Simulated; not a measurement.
Monolayer 1H WS2

Level of theory: HSE06, at the PBE geometry (plane waves to 420 eV, PAW).

Model: 3-atom slab, 6x6x1 mesh, Fermi-Dirac 0.025 eV, dipole correction, single point; on the structure that PBE left under its start's symmetry; no spin, no spin-orbit, no U.

The gap of the slab on its k-mesh comes out as 2.30 eV and the highest filled level below the top vacuum level comes out as 6.12 eV. The cost comes out as very roughly 70 core-seconds.
